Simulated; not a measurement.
Step 3 of the relaxation of Cu interstitial in polar orthorhombic ZrO2, charge +1: positions (Å) and forces (eV/Å). Level of theory: PBE, PAW (plane waves to 420 eV). 2×2×2 shifted k-points, no spin polarisation. The relaxation began from host sites, with small random moves. Other starts of this defect can end lower.

```
97
Lattice="10.6476 0.0000 0.0000 0.0000 10.1959 0.0000 0.0000 0.0000 10.2564" Properties=species:S:1:pos:R:3:forces:R:3 pbc="T T T"
Zr     0.1548     1.3136     1.3121    0.2233    0.3804    0.2027
Zr     2.5067     1.3043     3.9235   -0.1620    0.1867   -0.1568
Zr     2.9208     3.7112     1.1704    0.0713   -0.0904   -0.3056
Zr     5.2177     3.7446     3.8843   -0.3557    0.0581    0.0853
O      0.7087     0.3291     3.1328   -0.0564   -0.2398    0.1024
O      1.2430     2.7384     0.0537   -0.0449   -0.0373   -0.2355
O      1.4436     2.6570     2.6034   -0.1747   -1.1717   -0.8277
O      1.9356     0.3390     0.5704    0.0286   -0.0611   -0.0736
O      3.5456     4.9254     3.0775    1.4514    0.8228   -0.3176
O      3.9206     2.3056     0.0002    0.0287    0.1493    0.0933
O      4.1156     2.4207     2.6010    0.0852   -0.0242   -0.2531
O      4.6252     4.7672     0.5250   -0.0929   -0.1735   -0.0705
Zr     0.1399     1.3518     6.4741    0.1805    0.0065   -0.1200
Zr     2.4924     1.3462     8.9923   -0.1530    0.0031    0.0485
Zr     2.8320     3.7522     6.4877   -0.0391    0.0393   -0.3039
Zr     5.1918     3.7308     8.9890    0.0962    0.0358   -0.0725
O      0.7219     0.3223     8.2719    0.0065    0.0021    0.0098
O      1.1634     2.7202     5.1618   -0.0657    0.1606    0.0973
O      1.4515     2.7240     7.7356   -0.0303   -0.0460    0.0566
O      1.9299     0.3427     5.7217    0.0680   -0.0954    0.1085
O      3.3818     4.7571     8.2870    0.0443   -0.0187    0.1417
O      3.8491     2.3866     5.1780    0.1635    0.0016    0.0718
O      4.1151     2.3749     7.7391    0.0155   -0.0058   -0.1715
O      4.6007     4.7822     5.7082    0.0759   -0.0709    0.0274
Zr     0.1443     6.4619     1.3266    0.1154   -0.1202    0.0035
Zr     2.5301     6.6333     3.9362    0.0379   -0.0335   -0.2322
Zr     2.8373     8.8548     1.3045   -0.0908   -0.0722    0.1298
Zr     5.1764     8.8607     3.9035    0.0573   -0.0362   -0.1405
O      0.6357     5.4392     3.2493   -1.0082    1.0980   -0.0618
O      1.2062     7.8295     0.0619   -0.0285   -0.1039   -0.0519
O      1.4385     7.8365     2.6178    0.0635    0.0648   -0.0655
O      1.9435     5.4367     0.6255   -0.0154   -0.0278   -0.1226
O      3.3788     9.8477     3.1410    0.0049    0.1234    0.0723
O      3.8713     7.4652     0.0603    0.0061   -0.0171   -0.0377
O      4.1288     7.5091     2.6178    0.0476    0.1334    0.1115
O      4.6027     9.8581     0.5820    0.0159   -0.0446    0.0275
Zr     0.1691     6.4520     6.4560    0.0980    0.0041   -0.0146
Zr     2.4947     6.4563     9.0338    0.0637   -0.0782   -0.0094
Zr     2.8275     8.8583     6.4889   -0.1064    0.1462    0.1022
Zr     5.1691     8.8335     9.0197    0.0176    0.0197    0.0133
O      0.7352     5.4212     8.2704   -0.0941    0.0046    0.0071
O      1.2097     7.8707     5.1989    0.1597   -0.0587    0.0027
O      1.4565     7.8200     7.7554   -0.0272   -0.0007    0.0291
O      1.9689     5.4673     5.7099   -0.0767   -0.0789    0.0836
O      3.3929     9.8621     8.2851   -0.0156   -0.0775   -0.0649
O      3.8872     7.5179     5.2095   -0.0605   -0.0788   -0.0930
O      4.1156     7.4616     7.7546    0.0205    0.0281    0.0130
O      4.5849     9.8800     5.7092    0.0196    0.0950   -0.0134
Zr     5.4939     1.3492     1.3183   -0.0762    0.0367    0.0260
Zr     7.7979     1.3375     3.8907   -0.0212   -0.2177   -0.1194
Zr     8.1319     3.7312     1.3103   -0.0107    0.0722   -0.0934
Zr    10.2810     3.6951     3.9473   -0.6839   -0.0119    0.0352
O      6.0310     0.3450     3.1439    0.0161   -0.0040    0.0425
O      6.5385     2.7203     0.0525    0.0535    0.0637   -0.0344
O      6.7660     2.7249     2.6139    0.0425    0.0245    0.0708
O      7.2635     0.3300     0.5861    0.0165   -0.0186   -0.0142
O      8.6487     4.7774     3.1201    0.0800   -0.2345    0.1438
O      9.1983     2.3655     0.0554    0.0748   -0.0430   -0.0819
O      9.3892     2.3273     2.6060   -0.1524    0.1055    0.2355
O      9.9343     4.7528     0.6023   -0.0385    0.0833   -0.0160
Zr     5.4844     1.3533     6.4572   -0.0597   -0.0425   -0.0023
Zr     7.8275     1.3464     9.0194    0.0304   -0.0650    0.0773
Zr     8.1248     3.7495     6.4843   -0.1124    0.0814    0.2304
Zr    10.4838     3.7433     9.0300    0.0676   -0.0051    0.0348
O      6.0442     0.3293     8.2766    0.0271   -0.0127   -0.0050
O      6.5260     2.7211     5.1905   -0.0104    0.0236   -0.0034
O      6.7801     2.7119     7.7517   -0.0306    0.0439   -0.0064
O      7.2473     0.3171     5.7108   -0.0228   -0.0360   -0.0293
O      8.7046     4.7617     8.2910    0.0122   -0.0052    0.0651
O      9.1351     2.3394     5.2217    0.1079    0.2584   -0.1669
O      9.4386     2.3760     7.7573   -0.0009   -0.0048    0.0327
O      9.8852     4.7730     5.7395   -0.0630   -0.2194   -0.0693
Zr     5.4944     6.4672     1.3283   -0.0904   -0.1416    0.1449
Zr     7.8118     6.4708     3.9046    0.0038    0.0322   -0.1518
Zr     8.1405     8.8342     1.3216    0.0360    0.0105    0.0995
Zr    10.4606     8.8450     3.8967    0.0367    0.1666   -0.1692
O      6.0575     5.4374     3.1328    0.1272    0.0700    0.0361
O      6.5302     7.8256     0.0582    0.0314    0.0147   -0.0188
O      6.7784     7.8267     2.6174   -0.0110    0.0693    0.0096
O      7.2528     5.4296     0.5783    0.0623    0.0218   -0.0669
O      8.6992     9.8526     3.1450   -0.0972   -0.0368    0.0156
O      9.1879     7.4683     0.0540    0.1057   -0.0957   -0.0039
O      9.4404     7.4507     2.6239   -0.0872    0.0816   -0.0335
O      9.9203     9.8483     0.5787   -0.0345   -0.0515   -0.0436
Zr     5.4894     6.4494     6.4566    0.0143   -0.0561    0.1339
Zr     7.8231     6.4536     9.0204   -0.0348   -0.0883    0.0524
Zr     8.1485     8.8374     6.4682    0.0305    0.0577   -0.1164
Zr    10.4867     8.8239     9.0167   -0.0055    0.0566   -0.0315
O      6.0549     5.4220     8.2648    0.0427    0.0486   -0.1127
O      6.5266     7.8250     5.1840    0.0376   -0.0319    0.0160
O      6.7844     7.8224     7.7523   -0.0317    0.0027    0.0001
O      7.2627     5.4301     5.7106   -0.0700    0.0066   -0.0274
O      8.7152     9.8584     8.2721   -0.0164    0.0257    0.0291
O      9.1981     7.4741     5.1840   -0.0250   -0.0110    0.0854
O      9.4484     7.4614     7.7441   -0.0093   -0.0183    0.0323
O      9.9178     9.8737     5.7059   -0.0625   -0.0514    0.0291
Cu     1.9725     4.1926     3.4255    0.2331   -0.6550    1.9147
```

The cell's energy here lies 0.86 eV above the relaxed end, reached after 10 steps.
